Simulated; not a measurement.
Starting structure for the (101) surface of NbAs in its 1x1 cell (cut with top plane As, bottom plane Nb), outermost plane spacing 0.83 Å in the ideal cut (one of several cuts of this face).

```xyz
16
Lattice="3.4738 0.0000 0.0000 1.7369 6.1271 0.0000 0.0000 0.0000 28.5000" Properties=species:S:1:pos:R:3 pbc="T T T"
Nb     3.4738     5.6278     8.1401
Nb     3.4738     2.3181     8.9729
As     1.7369     4.2139     9.5333
As     1.7369     0.9042    10.3661
Nb     3.4738     4.6431    11.4714
Nb     3.4738     1.3333    12.3042
As     1.7369     3.2292    12.8646
As     3.4738     6.0465    13.6974
Nb     3.4738     3.6583    14.8026
Nb     3.4738     0.3486    15.6354
As     1.7369     2.2444    16.1958
As     3.4738     5.0618    17.0286
Nb     3.4738     2.6736    18.1339
Nb     1.7369     5.4909    18.9667
As     1.7369     1.2597    19.5271
As     3.4738     4.0770    20.3599
```

Computed with PBE (plane waves to 420 eV, PAW).

Model: 16-atom slab, As8Nb8, 12.2 Å thick at the start, 11x6x1 mesh, Fermi-Dirac 0.1 eV, dipole correction, all atoms relaxed; held to the part of the start's symmetry that mesh and held atoms allow; no spin, no spin-orbit, no U.

**Question.** Which atoms move most when this structure relaxes, how far, and what energy is gained?

**Answer.** the energy falls by 0.44 eV. Moves over a fifth of the largest (Å, atoms counted from 1):

```json
[
 {"atom": "Nb1", "Δx": "0.00", "Δy": "0.39", "Δz": "0.14"},
 {"atom": "As3", "Δx": "0.00", "Δy": "0.02", "Δz": "-0.25"},
 {"atom": "Nb2", "Δx": "0.00", "Δy": "-0.18", "Δz": "0.02"},
 {"atom": "As4", "Δx": "0.00", "Δy": "0.05", "Δz": "0.13"},
 {"atom": "As16", "Δx": "0.00", "Δy": "-0.11", "Δz": "-0.01"},
 {"atom": "Nb5", "Δx": "0.00", "Δy": "-0.03", "Δz": "-0.10"}
]
```

Path of the relaxation:

```csv
step,E − E_final (eV),largest force component (eV/Å)
1,0.444,1.349
2,0.173,1.023
3,0.044,0.478
4,0.013,0.273
5,0.003,0.129
6,0.000,0.036
7,0.000,0.006
```
